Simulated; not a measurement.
# A self-consistent single point of YSF (P4mm, 6 atoms in the cell) with the unnamed code

Level of theory: PBEsol, default PAW files made with PBE (plane waves; the unnamed code).

Input as run:

Unnamed-code input:
```yaml
crystal:
  lattice:
    - [3.791855, 0.000000, 0.000000]
    - [0.000000, 3.791855, 0.000000]
    - [0.000000, 0.000000, 6.860803]
  atoms:
    - { symbol: Y, position: [0.000000, 0.500000, 0.234518] }
    - { symbol: Y, position: [0.500000, 0.000000, 0.772770] }
    - { symbol: S, position: [0.000000, 0.500000, 0.645570] }
    - { symbol: S, position: [0.500000, 0.000000, 0.354430] }
    - { symbol: F, position: [0.000000, 0.000000, 0.000000] }
    - { symbol: F, position: [0.500000, 0.500000, 0.000000] }
basis:
  ecutwfc: 420.0 eV
kpoints:
  mp_grid: { grid: [7, 7, 4] }
hamiltonian:
  xc: pbesol
  pseudopotentials: { kind: paw }
scf:
  occupations: { method: fixed }
output:
  forces: true
  eigenvalues: true
  stress: true
```

Log, with long lists cut:

```
WARN dft: RAYON_NUM_THREADS=1 ignored (pool sized by the plan → 1); use --threads N
Pseudopotentials: kind: paw
Pseudopotential: Y, paw, valence charge 11
Pseudopotential: S, paw, valence charge 6
Pseudopotential: F, paw, valence charge 7
Crystal: 6 atoms, lattice volume = 98.646 Å³
Basis set: ecut = 420 eV, 1935 PW (Γ), exchange–correlation on 54×54×96 points (8 copies of the dense FFT grid, shifted against one another)
Bands: 30, of which v1, the nominal top of the filled ones, is band 24 counted from 1 (23 counted from 0)
Symmetry: 8 space group operations
Space group: P4mm (ITA 99), of the structure as read, at distance tolerance 4.6e-5 Å
k-points: 30 of 196 (time reversal used)
PAW frozen core: Y, regenerated for the run's functional, and the local potential with it
PAW frozen core: S, regenerated for the run's functional, and the local potential with it
PAW frozen core: F, regenerated for the run's functional, and the local potential with it
Initial density: superposition of atomic densities (neutral atoms: chi_scale 0, normalization atom), corrected by the library's trained network
Initial wavefunctions: pseudopotential atomic-orbital guess
Eigensolver: davidson
Functional: x = pbesol(κ = 0.804, μ = 0.12345679012345678), c = pbesol(β = 0.046)
SCF iter   1: F=—  HF=-10973.663419 eV  |F-HF|=—  |Δ(HF+E_count)|=         —  Δρ=1.18e-2  dr2=1.12e-1  ethr=1.77e-3  ⟨swp⟩=5.0  Hψ=3368  notcnv=0  defer=101
all-band conjugate gradients solve this SCF's bands
preconditioner: auto → Resta (q_TF=auto, 2.420 Å⁻¹)
SCF iter   2: F=—  HF=-10973.634758 eV  |F-HF|=—  |Δ(HF+E_count)|=   2.87e-2  Δρ=3.32e-3  dr2=6.93e-3  ethr=2.33e-4  ⟨swp⟩=2.0  Hψ=1848  notcnv=0  defer=119
SCF iter   3: F=—  HF=-10973.633929 eV  |F-HF|=—  |Δ(HF+E_count)|=   8.30e-4  Δρ=1.24e-3  dr2=1.21e-3  ethr=1.44e-5  ⟨swp⟩=2.0  Hψ=1270  notcnv=0  defer=120
SCF iter   4: F=—  HF=-10973.634089 eV  |F-HF|=—  |Δ(HF+E_count)|=   1.60e-4  Δρ=6.13e-4  dr2=3.87e-4  ethr=2.52e-6  ⟨swp⟩=1.0  Hψ=850  notcnv=0  defer=120
SCF iter   5: F=—  HF=-10973.634120 eV  |F-HF|=—  |Δ(HF+E_count)|=   3.11e-5  Δρ=1.38e-4  dr2=2.05e-5  ethr=8.05e-7  ⟨swp⟩=2.0  Hψ=1270  notcnv=0  defer=67
SCF iter   6: F=—  HF=-10973.634124 eV  |F-HF|=—  |Δ(HF+E_count)|=   4.56e-6  Δρ=1.72e-5  dr2=4.61e-7  ethr=4.27e-8  ⟨swp⟩=2.0  Hψ=1272  notcnv=0  defer=51
SCF iter   7: F=-10973.634124 eV  HF=-10973.634124 eV  |F-HF|=4.32e-9  |Δ(HF+E_count)|=   2.34e-7  Δρ=2.91e-6  dr2=8.64e-9  ethr=2.08e-10  ⟨swp⟩=10.0  Hψ=4408  notcnv=0
SCF 1 converged in 7 iterations: F = -10973.634124 eV  dr2 = 8.64e-9
SCF converged after 7 iterations
Free energy (F): -10973.634124 eV
Harris-Foulkes:  -10973.634124 eV  (|F-HF|=4.32e-9)
Internal energy: -10973.634124 eV  (E = F + TS)
E sigma→0 (E₀):  -10973.634124 eV
Fermi energy:    9.241059 eV
--- Per-component energies (eV) ---
  E_band       = -209.320490
  E_kinetic    = 1235.906615
  E_local      = -2541.321483  (includes V_loc(G=0)·N_el)
  E_nonlocal   = 305.853377
  E_hartree    = 909.534182
  E_xc         = -696.764399
  E_vxc        = -779.020827  (∫ρ·V_xc dr)
  E_paw        = -7101.817609  (= ΣΔE_a)
  E_vpaw       = -249.810049  (= ΣTr[D̂ρ^β])
  E_aug_tail   = 0.004065  (compensation charges beyond the density's cutoff)
  E_ewald      = -3085.535202
  E_core_change = 0.506329  (= ΣΔE_core)
  E_smearing   = -0.000000  (= −TS)
  E_closure    = 0.000000  (closes the sum)
  Σ components = -10973.634124   (vs F -10973.634124, Δ=0.00e0)
--- Forces (eV/Å), atoms counted from 1 ---
  atom   1  Y     -0.00000000    -0.00000000    -0.45638937
  atom   2  Y      0.00000000     0.00000000     0.24357851
  atom   3  S     -0.00000000     0.00000000    -0.04385983
  atom   4  S      0.00000000    -0.00000000     0.18518471
  atom   5  F      0.00000000     0.00000000     0.03574205
  atom   6  F      0.00000000    -0.00000000     0.03574205
  max |Σ_I F_I| component: 1.88e-6 eV/Å
--- Stress (GPa, compression-positive) ---
       -4.318086       0.000000       0.000000
        0.000000      -4.318086       0.000000
        0.000000       0.000000      -4.563656
  P = ⅓ Tr σ = -4.3999 GPa (-43.999 kbar)
  The stress holds the Pulay correction. Without it, at fixed plane waves, as pw.x and ABINIT print it: P = -4.6648 GPa
--- Band table (eV; the first three rows and the last of 30) ---
  k-point 0: bands = ["-32.5960", "-32.5814", "-14.9505", "-13.8645", "-12.5556", "-12.5425", "-12.5425", "-12.5001", "-12.5001", "-12.0879", "-2.7347", "-1.8338", "3.2385", "3.2385", "3.5680", "3.7722", "5.0277", "5.0277", "6.3182", "7.5853", [...]
  k-point 1: bands = ["-32.5950", "-32.5823", "-14.9482", "-13.8645", "-12.5904", "-12.5390", "-12.5390", "-12.5037", "-12.5037", "-12.0525", "-2.7916", "-1.7552", "3.2405", "3.2405", "3.4580", "3.7680", "5.0141", "5.0141", "6.5299", "7.6316", [...]
  k-point 2: bands = ["-32.5938", "-32.5835", "-14.9458", "-13.8645", "-12.6212", "-12.5345", "-12.5345", "-12.5082", "-12.5082", "-12.0211", "-2.8416", "-1.6827", "3.2422", "3.2422", "3.3532", "3.7632", "5.0006", "5.0006", "6.8053", "7.6798", [...]
  k-point 29: bands = ["-32.5652", "-32.5617", "-14.6300", "-14.5826", "-12.6991", "-12.6912", "-12.5908", "-12.5864", "-12.1671", "-12.1440", "-1.8768", "-1.8018", "2.7636", "2.8834", "3.8792", "3.9047", "5.1327", "5.2348", "5.7884", "5.8000", [...]
```

The run converged in 7 iterations.

The starting cell comes from a database of computed structures (which also holds hypothetical and non-ambient phases and stackings), without a prior relaxation at this level. Its lattice was rescaled by up to half a per cent. One atom was moved a little off its site on purpose. With a pressure of about -4 GPa the cell is away from its equilibrium volume at this level. The unnamed code's pressure includes its estimate of the finite-basis (Pulay) stress.
